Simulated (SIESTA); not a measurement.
**Short convergence ladders for Re (P-3m1, 2 atoms in the cell)**

```
CELL_PARAMETERS angstrom
      1.37310    -2.37828     0.00000
      1.37310     2.37828     0.00000
      0.00000     0.00000     4.43770
ATOMIC_POSITIONS crystal
  Re 0.33333 0.66667 0.26127
  Re 0.66667 0.33333 0.75000
```

Base method: GGA PBE, numerical atomic orbitals TZP, PseudoDojo PBE standard norm-conserving potentials (rewritten from UPF to PSML) (SIESTA).

Base settings: XC.functional = GGA; XC.authors = PBE; potentials = PseudoDojo PBE standard; PAO.BasisSize = TZP; PAO.EnergyShift = 0.01 Ry; MeshCutoff = 300 Ry; kgrid.MonkhorstPack = 5 5 3; OccupationFunction = MP; OccupationMPOrder = 0; ElectronicTemperature = 100 meV.

**The cutoff for other potential files**

Level: DFT, GGA PBE, numerical atomic orbitals TZP, PseudoDojo PBE stringent norm-conserving potentials (rewritten from UPF to PSML).

In this ladder: pseudopotentials = PseudoDojo PBE stringent.

The second cell is the first with its lattice scaled by 0.98.

The mesh stays at the base's, so the ladder's end is converged at best in this setting alone.

Only quantities that move along the ladder and can be compared are tabulated.

```tsv
MeshCutoff	free energy less the last step's (meV/atom)	energy of the compressed cell less the first (meV/atom)	pressure (GPa)	largest difference of a force vector from the last step's (eV/Å)
135 Ry (144 Ry used)	-12.22	113.71	7.02	0.007
165 Ry (182 Ry used)	-6.48	113.24	6.77	0.017
210 Ry (225 Ry used)	-2.69	113.08	6.77	0.001
255 Ry (281 Ry used)	-2.16	113.07	6.77	0.004
300 Ry (323 Ry used)	-0.69	112.80	6.77	0.001
360 Ry (409 Ry used)	-0.55	112.71	6.74	0.006
450 Ry (500 Ry used)	-0.30	112.60	6.84	0.002
600 Ry (633 Ry used)	0.00	112.71	6.86	0.000
```

Coarsest MeshCutoff that holds the pressure within 0.05 GPa of the last step, with all finer ones: 450 Ry (500 Ry used); the step before is off by 0.12 GPa.

Coarsest MeshCutoff that holds the forces within 0.005 eV/Å of the last step, with all finer ones: 450 Ry (500 Ry used); the step before is off by 0.006 eV/Å.

Coarsest MeshCutoff that holds the energy of the compressed cell less the first within 0.5 meV/atom of the last step, with all finer ones: 210 Ry (225 Ry used); the step before is off by 0.54 meV/atom.

The energy difference between the two cells stays within 1 meV/atom of the last step's from 165 Ry on, the total only from 300 Ry on: much of the error is common to both cells and cancels.

**The setting basis size**

Level: DFT, GGA PBE, numerical atomic orbitals TZDP, PseudoDojo PBE standard norm-conserving potentials (rewritten from UPF to PSML).

Moved along: PAO.BasisSize.

The second cell is the first with its lattice scaled by 0.98.

The mesh stays at the base's, so the ladder's end is converged at best in this setting alone.

The sets are ordered by size and need not be nested.

Only quantities that move along the ladder and can be compared are tabulated.

| basis (functions) | energy of the compressed cell less the first (meV/atom) | pressure (GPa) | largest difference of a force vector from the last step's (eV/Å) |
|---|---|---|---|
| SZ (20) | -6.14 | -13.83 | 0.143 |
| SZP (26) | 141.60 | 11.66 | 0.021 |
| DZ (32) | 42.27 | -6.59 | 0.052 |
| DZP (38) | 106.75 | 5.89 | 0.012 |
| TZP (50) | 112.80 | 6.77 | 0.003 |
| TZDP (56) | 123.44 | 8.44 | 0.000 |

Coarsest basis (functions) that holds the forces within 0.01 eV/Å of the last step, with all finer ones: TZP (50); the step before is off by 0.012 eV/Å.

Coarsest basis (functions) that holds the pressure within 1 GPa: not settled: the last two steps still differ by 1.7 GPa, over half the tolerance, so the ladder does not show it.

Coarsest basis (functions) that holds the energy of the compressed cell less the first within 2 meV/atom: not settled: the last two steps still differ by 11 meV/atom, over half the tolerance, so the ladder does not show it.

On the base run: the starting cell has typed, rounded lattice constants, without a prior relaxation at this level. Its lattice was rescaled by up to half a per cent. One atom was moved a little off its site on purpose. Spin polarisation is off. Values carry the incompleteness of an atom-centred basis. In the base run, with a pressure of about 7 GPa the cell is away from its equilibrium volume at this level. Without a gap this mesh is coarse (it stands for a supercell whose shortest vector is 13 Å).
